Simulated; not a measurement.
# ZnNi3C in the anti-perovskite structure (space group Pm-3m, No. 221; non-magnetic; a cell from a computed database, its experimental status unchecked)

```cif
data_CNi3Zn
_chemical_formula_sum 'Zn1 Ni3 C1'
_space_group_name_H-M_alt 'P 1'
_space_group_IT_number 1
_cell_length_a 3.72006
_cell_length_b 3.72006
_cell_length_c 3.72006
_cell_angle_alpha 90.000
_cell_angle_beta 90.000
_cell_angle_gamma 90.000
loop_
_space_group_symop_operation_xyz
  'x, y, z'
loop_
_atom_site_label
_atom_site_type_symbol
_atom_site_fract_x
_atom_site_fract_y
_atom_site_fract_z
_atom_site_occupancy
Zn1 Zn 0.00000 0.00000 0.00000 1
Ni1 Ni 0.00000 0.50000 0.50000 1
Ni2 Ni 0.50000 0.00000 0.50000 1
Ni3 Ni 0.50000 0.50000 0.00000 1
C1 C 0.50000 0.50000 0.50000 1
```

All numbers come from PBEsol/PAW, without spin-orbit coupling. Γ-centred 13×13×13 mesh, Fermi–Dirac width 0.05 eV.

The volume per atom is 10.30 Å³ and the density comes out as 8.18 g/cm³. The band gap is zero and the total energy is -4188.598 eV/atom (σ→0; compares only within this code and set-up).

Whether these cells are dynamically stable was not tested. Seeded moments were not kept for the base. The final runs are not spin-polarised.
